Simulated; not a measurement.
Unnamed-code run on N₂ (P2_13, 8 atoms in the cell): self-consistent single point.

Level of theory: PBEsol, PAW files made with PBE (plane waves; the unnamed code).

```xyz
8
Lattice="5.8151 0.0000 0.0000 0.0000 5.8151 0.0000 0.0000 0.0000 5.8151" Properties=species:S:1:pos:R:3 pbc="T T T"
N      0.3716     0.3716     0.3716
N      2.5360     5.4435     3.2791
N      3.2791     2.5360     5.4435
N      5.4435     3.2791     2.5360
N      5.5484     5.5484     5.5484
N      3.1742     0.2667     2.6409
N      2.6409     3.1742     0.2667
N      0.2667     2.6409     3.1742
```

Reference input (self-consistent single point, DFT, PBE, plane waves, PAW files): basis.ecutwfc = 420 eV; kpoints.mp_grid.grid = 6 6 6; hamiltonian.xc = pbe; hamiltonian.pseudopotentials = {kind: paw} (the program's default PAW files); scf.occupations.method = fermi_dirac; scf.occupations.width = 0.02 eV. This run's input differs from it in these lines:

Unnamed-code input:
```diff
@@ -19,3 +19,3 @@
 hamiltonian:
-  xc: pbe
+  xc: pbesol
   pseudopotentials: { paw: { folder: ./paw }, kind: paw }
```

Output, abridged:

```
SCF iter   1: F=—  HF=-3030.732182 eV  |F-HF|=—  |Δ(HF+E_count)|=         —  Δρ=8.66e-2  dr2=7.42e0  ethr=3.10e-3  ⟨swp⟩=5.3  Hψ=2880  notcnv=0
all-band conjugate gradients solve this SCF's bands
preconditioner: auto → Resta (q_TF=auto, 2.092 Å⁻¹)
SCF iter   2: F=—  HF=-3028.304494 eV  |F-HF|=—  |Δ(HF+E_count)|=    2.43e0  Δρ=3.88e-2  dr2=1.24e0  ethr=3.10e-3  ⟨swp⟩=3.0  Hψ=1601  notcnv=0  defer=37
   [... lines left out ...]
SCF iter   6: F=—  HF=-3027.860579 eV  |F-HF|=—  |Δ(HF+E_count)|=   1.25e-5  Δρ=9.95e-5  dr2=1.89e-5  ethr=3.58e-7  ⟨swp⟩=2.1  Hψ=1064  notcnv=0  defer=40
SCF iter   7: F=—  HF=-3027.860482 eV  |F-HF|=—  |Δ(HF+E_count)|=   9.75e-5  Δρ=3.45e-5  dr2=2.48e-6  ethr=4.73e-8  ⟨swp⟩=2.0  Hψ=1112  notcnv=0  defer=40
SCF iter   8: F=—  HF=-3027.860486 eV  |F-HF|=—  |Δ(HF+E_count)|=   4.17e-6  Δρ=7.02e-6  dr2=1.25e-7  ethr=6.21e-9  ⟨swp⟩=2.2  Hψ=1000  notcnv=0  defer=40
SCF iter   9: F=-3027.860486 eV  HF=-3027.860486 eV  |F-HF|=6.81e-9  |Δ(HF+E_count)|=   4.64e-7  Δρ=1.92e-6  dr2=7.12e-9  ethr=2.50e-10  ⟨swp⟩=8.0  Hψ=2860  notcnv=0
SCF 1 converged in 9 iterations: F = -3027.860486 eV  dr2 = 7.12e-9
Free energy (F): -3027.860486 eV
Internal energy: -3027.860486 eV  (E = F + TS)
E sigma→0 (E₀):  -3027.860486 eV
Fermi energy:    -2.225379 eV
--- Forces (eV/Å), atoms counted from 1 ---
  atom   1  N     -0.50040738    -0.50040738    -0.50040738
  atom   2  N      0.50040738     0.50040738    -0.50040738
  atom   3  N     -0.50040738     0.50040738     0.50040738
  atom   4  N      0.50040738    -0.50040738     0.50040738
  atom   5  N      0.49358917     0.49358917     0.49358917
  atom   6  N     -0.49358917    -0.49358917     0.49358917
  atom   7  N      0.49358917    -0.49358917    -0.49358917
  atom   8  N     -0.49358917     0.49358917    -0.49358917
--- Stress (GPa, compression-positive) ---
       -0.848381      -0.000000       0.000000
       -0.000000      -0.848381      -0.000000
        0.000000       0.000000      -0.848381
  P = ⅓ Tr σ = -0.8484 GPa (-8.484 kbar)
  The stress holds the Pulay correction. Without it, at fixed plane waves, as pw.x and ABINIT print it: P = -1.0556 GPa
```

The run converged in 9 iterations. Against the reference run the pressure goes from -0.37 to -0.85 GPa, the largest force goes from 0.561 to 0.867 eV/Å and the gap on the mesh goes from 7.471 to 7.442 eV.

The starting cell comes from a database of computed structures (which also holds hypothetical and non-ambient phases and stackings), without a prior relaxation at this level. The unnamed code's pressure includes its estimate of the finite-basis (Pulay) stress.
